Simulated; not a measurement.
```xyz
9
Lattice="3.7550 0.0000 0.0000 -1.8775 3.2520 0.0000 0.0000 0.0000 33.6800" Properties=species:S:1:pos:R:3 pbc="T T T"
Se     1.8775     1.0840     9.1109
Zr     0.0000     0.0000    10.7030
Se     0.0000     2.1680    12.2935
Se     0.0000     0.0000    15.2510
Zr     1.8775     1.0840    16.8398
Se     0.0000     2.1680    18.4307
Se     1.8775     1.0840    21.3863
Zr     0.0000     0.0000    22.9758
Se     0.0000     2.1680    24.5691
```

Values marked by level come from PBE+D3(BJ) (plane waves to 420 eV, PAW); PBE+D3(BJ) with spin-orbit coupling (plane waves to 420 eV, PAW). Geometries and values that name no level are of the first. Values not marked SOC have no spin–orbit coupling; PBE gaps are too small against experiment. Its k-point mesh 9×9×1, Fermi–Dirac width 0.01 eV. A dipole correction is on.

Task: Name the layers and their stacking, and give its gap.

Result: 3 layers of ZrSe2, started at antiparallel, shifted by (2/3,1/3) (ZrSe2 octahedral (1T); facing atoms over hollows or bridges).
| Item | Result |
|---|---|
| step of the vacuum level across the stack (top less bottom) | +0.19 eV |
| PBE gap over the mesh and listed points off it | 0.20 eV, indirect (lowest direct gap 0.93 eV) |
| valence and conduction edges under the vacuum level of the lower face | 5.36 and 5.16 eV |
| PBE+SOC gap at the same geometry | 0.06 eV |
